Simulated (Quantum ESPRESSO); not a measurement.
## Input and output of a self-consistent single point for GaSe (P6_3/mmc, 8 atoms in the cell) (Quantum ESPRESSO)

Level of theory: revPBE, GBRV 1.5 ultrasoft (PBE) pseudopotentials (plane waves; Quantum ESPRESSO).

Input:

```fortran
&control
 calculation = 'scf'
 prefix = 'gase'
 outdir = './work'
 pseudo_dir = './'
 tprnfor = .true.
 tstress = .true.
/
&system
 ibrav = 4
 A = 3.7725697358
 C = 16.5256100000
 nat = 8
 ntyp = 2
 ecutwfc = 50
 ecutrho = 250
 occupations = 'fixed'
 nbnd = 52
 input_dft = 'revpbe'
/
&electrons
 conv_thr = 1.0d-9
 mixing_beta = 0.5
/
ATOMIC_SPECIES
Ga    69.7230  ga_pbe_v1.4.uspp.F.UPF
Se    78.9710  se_pbe_v1.uspp.F.UPF
ATOMIC_POSITIONS crystal
Ga    0.3333333333    0.6666666667    0.1761400000
Ga    0.6666666667    0.3333333333    0.8238600000
Ga    0.6666666667    0.3333333333    0.6761400000
Ga    0.3333333333    0.6666666667    0.3238600000
Se    0.3333333333    0.6666666667    0.6061300000
Se    0.6666666667    0.3333333333    0.3938700000
Se    0.6666666667    0.3333333333    0.1061300000
Se    0.3333333333    0.6666666667    0.8938700000
K_POINTS automatic
4 4 1  0 0 0
```

The program printed (abridged):

```
     G-vector sticks info
     --------------------
     sticks:   dense  smooth     PW     G-vecs:    dense   smooth      PW
     Sum         871     703    199                91651    65547   10101

     bravais-lattice index     =            4
     lattice parameter (alat)  =       7.1291  a.u.
     unit-cell volume          =    1374.5460 (a.u.)^3
     number of atoms/cell      =            8
     number of atomic types    =            2
     number of electrons       =       100.00
     number of Kohn-Sham states=           52
     kinetic-energy cutoff     =      50.0000  Ry
     charge density cutoff     =     250.0000  Ry
     scf convergence threshold =      1.0E-09
     mixing beta               =       0.5000
     number of iterations used =            8  plain     mixing
     Exchange-correlation= REVPBE
                           (   1   4   4   4   0   0   0)

     crystal axes: (cart. coord. in units of alat)
               a(1) = (   1.000000   0.000000   0.000000 )
               a(2) = (  -0.500000   0.866025   0.000000 )
               a(3) = (   0.000000   0.000000   4.380465 )

     reciprocal axes: (cart. coord. in units 2 pi/alat)
               b(1) = (  1.000000  0.577350 -0.000000 )
               b(2) = (  0.000000  1.154701  0.000000 )
               b(3) = (  0.000000 -0.000000  0.228286 )

     ./ga_pbe_v1.4.uspp.F.UPF
     Pseudo is Ultrasoft + core correction, Zval = 19.0
     Using radial grid of  871 points,  6 beta functions with:
     Q(r) pseudized with  8 coefficients,  rinner =    1.250   1.250   1.250
                                                       1.250   1.250

     ./se_pbe_v1.uspp.F.UPF
     Pseudo is Ultrasoft + core correction, Zval =  6.0
     Using radial grid of  877 points,  6 beta functions with:
     Q(r) pseudized with  8 coefficients,  rinner =    1.300   1.300   1.300
                                                       1.300   1.300

     atomic species   valence    mass     pseudopotential
     Ga               19.00    69.72300     Ga( 1.00)
     Se                6.00    78.97100     Se( 1.00)

     24 Sym. Ops., with inversion, found (12 have fractional translation)

   Cartesian axes

     site n.     atom                  positions (alat units)
         1        Ga     tau(   1) = (  -0.0000000   0.5773503   0.7715751  )
         2        Ga     tau(   2) = (   0.5000000   0.2886751   3.6088900  )
         3        Ga     tau(   3) = (   0.5000000   0.2886751   2.9618077  )
         4        Ga     tau(   4) = (  -0.0000000   0.5773503   1.4186574  )
         5        Se     tau(   5) = (  -0.0000000   0.5773503   2.6551313  )
         6        Se     tau(   6) = (   0.5000000   0.2886751   1.7253338  )
         7        Se     tau(   7) = (   0.5000000   0.2886751   0.4648988  )
         8        Se     tau(   8) = (  -0.0000000   0.5773503   3.9155663  )

     number of k points=     4
                       cart. coord. in units 2pi/alat
        k(    1) = (   0.0000000   0.0000000   0.0000000), wk =   0.1250000
        k(    2) = (   0.0000000   0.2886751   0.0000000), wk =   0.7500000
        k(    3) = (   0.0000000  -0.5773503   0.0000000), wk =   0.3750000
        k(    4) = (   0.2500000   0.4330127   0.0000000), wk =   0.7500000

     Dense  grid:    91651 G-vectors     FFT dimensions: (  36,  36, 160)

     Smooth grid:    65547 G-vectors     FFT dimensions: (  36,  36, 144)

     Initial potential from superposition of free atoms

     starting charge      95.9997, renormalised to     100.0000

     Self-consistent Calculation

     iteration #  1     ecut=    50.00 Ry     beta= 0.50
     Davidson diagonalization with overlap
     ethr =  1.00E-02,  avg # of iterations =  2.0

     total energy              =   -1829.54508183 Ry
     estimated scf accuracy    <      16.24036339 Ry

     iteration #  2     ecut=    50.00 Ry     beta= 0.50
     Davidson diagonalization with overlap
     ethr =  1.00E-02,  avg # of iterations =  3.0

     total energy              =   -1835.50783094 Ry
     estimated scf accuracy    <       5.68982782 Ry

     iteration #  3     ecut=    50.00 Ry     beta= 0.50
     Davidson diagonalization with overlap
     ethr =  5.69E-03,  avg # of iterations =  2.0

     total energy              =   -1836.49990325 Ry
     estimated scf accuracy    <       0.92942601 Ry

   [... 9 blocks of this kind left out ...]

     iteration # 13     ecut=    50.00 Ry     beta= 0.50
     Davidson diagonalization with overlap
     ethr =  2.74E-12,  avg # of iterations =  4.5

     total energy              =   -1836.60687881 Ry
     estimated scf accuracy    <          1.1E-09 Ry

     iteration # 14     ecut=    50.00 Ry     beta= 0.50
     Davidson diagonalization with overlap
     ethr =  1.13E-12,  avg # of iterations =  3.2

     End of self-consistent calculation

          k = 0.0000 0.0000 0.0000 (  8111 PWs)   bands (ev):

   -88.1916 -88.1916 -88.1915 -88.1915 -88.1903 -88.1903 -88.1902 -88.1902
   -88.1563 -88.1561 -88.1408 -88.1407  -8.7529  -8.7525  -8.6201  -8.6201
    -8.6200  -8.6200  -8.5542  -8.5542  -8.5542  -8.5542  -8.5527  -8.5527
    -8.5526  -8.5526  -8.4216  -8.4159  -8.4060  -8.4060  -8.4060  -8.4060
    -7.7816  -7.6717  -7.5513  -7.4334  -0.5643  -0.3018   1.8998   2.6739
     4.9443   4.9443   4.9957   5.0120   5.0120   5.0728   5.0728   5.1445
     5.1445   6.2523   7.3985   8.1431

          k = 0.0000 0.2887 0.0000 (  8200 PWs)   bands (ev):

   -88.1917 -88.1917 -88.1916 -88.1916 -88.1905 -88.1904 -88.1903 -88.1903
   -88.1563 -88.1562 -88.1407 -88.1406  -8.7774  -8.7745  -8.7061  -8.7040
    -8.6824  -8.6770  -8.6175  -8.6175  -8.5645  -8.5645  -8.5364  -8.5364
    -8.5309  -8.5308  -8.4474  -8.4465  -8.4095  -8.4095  -8.3245  -8.3244
    -7.1458  -7.0523  -6.9724  -6.8704  -0.3675  -0.2997   1.4567   1.5301
     2.4568   2.7780   3.0545   3.9544   4.1713   4.2640   4.3767   4.4811
     5.3011   5.6400   8.2947   8.6994

   [... 2 blocks of this kind left out ...]

     highest occupied, lowest unoccupied level (ev):     6.2523    7.3985

!    total energy              =   -1836.60687881 Ry
     estimated scf accuracy    <          5.6E-11 Ry

     The total energy is the sum of the following terms:
     one-electron contribution =   -1911.12374032 Ry
     hartree contribution      =     985.87114559 Ry
     xc contribution           =    -313.63090552 Ry
     ewald contribution        =    -597.72337856 Ry

     convergence has been achieved in  14 iterations

     Forces acting on atoms (cartesian axes, Ry/au):

     atom    1 type  1   force =    -0.00000000   -0.00000000    0.00422708
     atom    2 type  1   force =     0.00000000    0.00000000   -0.00422708
     atom    3 type  1   force =     0.00000000    0.00000000    0.00422708
     atom    4 type  1   force =     0.00000000   -0.00000000   -0.00422708
     atom    5 type  2   force =     0.00000000    0.00000000   -0.01063502
     atom    6 type  2   force =    -0.00000000    0.00000000    0.01063502
     atom    7 type  2   force =     0.00000000    0.00000000   -0.01063502
     atom    8 type  2   force =     0.00000000    0.00000000    0.01063502

     Total force =     0.022889     Total SCF correction =     0.000069

          total   stress  (Ry/bohr**3)                   (kbar)     P=       37.55
   0.00027025  -0.00000000   0.00000000           39.75       -0.00        0.00
  -0.00000000   0.00027025   0.00000000           -0.00       39.75        0.00
   0.00000000   0.00000000   0.00022524            0.00        0.00       33.13

   JOB DONE.
```

The run converged in 14 iterations.

The starting cell comes from a database of computed structures (which also holds hypothetical and non-ambient phases and stackings), without a prior relaxation at this level. With a pressure of about 4 GPa the cell is away from its equilibrium volume at this level.

Cost on one core of a shared machine: roughly 60 s.
